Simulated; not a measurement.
Defect: interstitial F in beta Ga2O3, charge state -1. All values below come from PBE, PAW (plane waves to 420 eV).

120-site cell at the relaxed PBE lattice, the Γ point alone, smearing 0.01 eV, spin-restricted, no finite-size correction. Static, classical nuclei. The charge state is imposed; whether it is stable for some Fermi level was not computed. Sites that were not tried may lie lower.

Barriers: single points on a 2×2×2 k-point mesh shifted by half a step at the bands' geometries.

Relaxed starting cell (atoms counted from 1):

```
CELL_PARAMETERS angstrom
     12.45496     0.00000     0.00000
      0.00000     9.25026     0.00000
     -2.78275     0.00000    11.42039
ATOMIC_POSITIONS crystal
  Ga 0.08179 0.00000 0.39662
  Ga 0.08822 0.99999 0.89755
  Ga 0.09488 0.33621 0.39724
  Ga 0.08823 0.33267 0.89745
  Ga 0.09489 0.66377 0.39725
  Ga 0.08823 0.66730 0.89746
  Ga 0.41037 0.16638 0.10326
  Ga 0.40887 0.16741 0.60234
  Ga 0.41115 0.49998 0.10194
  Ga 0.40336 0.49999 0.60206
  Ga 0.41038 0.83359 0.10325
  Ga 0.40886 0.83255 0.60233
  Ga 0.15884 0.16646 0.15735
  Ga 0.15797 0.16701 0.65711
  Ga 0.16085 0.49998 0.15670
  Ga 0.15649 0.49998 0.65856
  Ga 0.15884 0.83351 0.15734
  Ga 0.15796 0.83297 0.65711
  Ga 0.33799 0.99999 0.34449
  Ga 0.33992 0.99998 0.84319
  Ga 0.34437 0.33253 0.34188
  Ga 0.33978 0.33298 0.84359
  Ga 0.34436 0.66743 0.34188
  Ga 0.33978 0.66698 0.84359
  O  0.16319 0.99999 0.05396
  O  0.15818 0.99999 0.55355
  O  0.16301 0.33311 0.05363
  O  0.16397 0.33446 0.55556
  O  0.16301 0.66685 0.05364
  O  0.16397 0.66551 0.55557
  O  0.33373 0.16886 0.44593
  O  0.33577 0.16637 0.94607
  O  0.33646 0.49998 0.44361
  O  0.33553 0.49998 0.94572
  O  0.33374 0.83112 0.44592
  O  0.33576 0.83359 0.94606
  O  0.17242 0.00000 0.28269
  O  0.17249 0.99999 0.78295
  O  0.17657 0.33568 0.28098
  O  0.17253 0.33312 0.78320
  O  0.17657 0.66429 0.28098
  O  0.17254 0.66684 0.78320
  O  0.32485 0.16779 0.21620
  O  0.32401 0.16601 0.71771
  O  0.32813 0.49998 0.21661
  O  0.32255 0.49998 0.71928
  O  0.32485 0.83218 0.21620
  O  0.32400 0.83396 0.71770
  O  0.49684 0.99998 0.12727
  O  0.49277 0.99997 0.63075
  O  0.49594 0.33309 0.12651
  O  0.49022 0.33641 0.63317
  O  0.49594 0.66687 0.12651
  O  0.49022 0.66357 0.63315
  O  0.00818 0.17471 0.36142
  O  0.00194 0.16636 0.87114
  O  0.00593 0.49999 0.37330
  O  0.00330 0.49998 0.87121
  O  0.00819 0.82528 0.36143
  O  0.00195 0.83361 0.87115
  Ga 0.59248 0.15958 0.39831
  Ga 0.58843 0.16619 0.89814
  Ga 0.58952 0.49999 0.39815
  Ga 0.58715 0.49998 0.89972
  Ga 0.59250 0.84039 0.39830
  Ga 0.58843 0.83377 0.89813
  Ga 0.91032 0.99999 0.09914
  Ga 0.91436 0.99999 0.60278
  Ga 0.91193 0.33399 0.10241
  Ga 0.90835 0.33354 0.60348
  Ga 0.91194 0.66598 0.10242
  Ga 0.90836 0.66643 0.60348
  Ga 0.65972 0.99997 0.15639
  Ga 0.65569 0.99997 0.65354
  Ga 0.65899 0.33265 0.15834
  Ga 0.65300 0.33678 0.66062
  Ga 0.65899 0.66730 0.15832
  Ga 0.65299 0.66319 0.66062
  Ga 0.84533 0.16858 0.33958
  Ga 0.83906 0.16792 0.84156
  Ga 0.84277 0.49999 0.34318
  Ga 0.84112 0.49999 0.84308
  Ga 0.84533 0.83139 0.33958
  Ga 0.83907 0.83204 0.84156
  O  0.66428 0.16674 0.05336
  O  0.64779 0.17674 0.56158
  O  0.66272 0.49997 0.05577
  O  0.66030 0.49999 0.55644
  O  0.66428 0.83321 0.05334
  O  0.64782 0.82320 0.56157
  O  0.88572 0.00000 0.44118
  O  0.83677 0.99998 0.94238
  O  0.83728 0.33156 0.44567
  O  0.83715 0.33440 0.94584
  O  0.83725 0.66844 0.44567
  O  0.83715 0.66557 0.94585
  O  0.67516 0.17378 0.27716
  O  0.67355 0.16705 0.78579
  O  0.67533 0.49999 0.28405
  O  0.67162 0.49999 0.78478
  O  0.67515 0.82618 0.27714
  O  0.67356 0.83292 0.78579
  O  0.82653 0.99998 0.21400
  O  0.82314 0.00000 0.71098
  O  0.82864 0.33566 0.21718
  O  0.82446 0.33450 0.71833
  O  0.82865 0.66430 0.21717
  O  0.82446 0.66548 0.71833
  O  0.99635 0.16629 0.12382
  O  0.99678 0.16976 0.63246
  O  0.99828 0.49998 0.12837
  O  0.99451 0.49998 0.62856
  O  0.99636 0.83368 0.12382
  O  0.99678 0.83022 0.63246
  O  0.49443 0.99999 0.36680
  O  0.50190 0.99998 0.87233
  O  0.50566 0.33113 0.37040
  O  0.50206 0.33302 0.87334
  O  0.50566 0.66885 0.37040
  O  0.50206 0.66694 0.87333
  F  0.69933 0.99996 0.43864
```
Cell charge -1.

End state 1 differs by these moves (Å; atoms that move under 0.08 Å are left out):

| atom | element | Δx | Δy | Δz |
|---|---|---|---|---|
| 1 | Ga | 0.10 | -0.01 | 0.01 |
| 8 | Ga | 0.10 | -0.01 | 0.01 |
| 26 | O | 0.09 | -0.02 | 0.00 |
| 31 | O | 0.09 | -0.02 | 0.00 |
| 50 | O | -0.04 | -0.07 | 0.09 |
| 54 | O | 0.06 | 0.03 | -0.08 |
| 55 | O | -0.04 | -0.07 | 0.09 |
| 57 | O | 0.06 | 0.03 | -0.08 |
| 61 | Ga | -0.09 | 0.07 | -0.01 |
| 68 | Ga | -0.09 | 0.07 | -0.01 |
| 74 | Ga | -0.04 | -0.02 | 0.08 |
| 79 | Ga | -0.04 | -0.02 | 0.08 |
| 86 | O | -0.42 | -0.09 | -0.03 |
| 90 | O | 0.20 | 0.11 | -0.08 |
| 91 | O | -0.42 | -0.09 | -0.03 |
| 93 | O | 0.20 | 0.11 | -0.08 |
| 97 | O | -0.02 | -0.07 | 0.13 |
| 104 | O | -0.02 | -0.07 | 0.13 |
| 110 | O | 0.10 | -0.03 | 0.01 |
| 115 | O | 0.10 | -0.03 | 0.01 |
| 121 | F | 0.91 | 1.54 | 1.40 |

Q: Give the forward and backward barriers to end state 1 at the level PBE, PAW.

A: forward 0.49 eV, backward 0.49 eV; at the saddle point atom 121 has neighbours Ga at 2.08, Ga at 2.10, 2 Ga at 2.56; 2 O at 2.31, O at 2.61, O at 2.62 Å. The saddle point's order was not checked, and it lies on a symmetry element of the cell, where a band can be held.
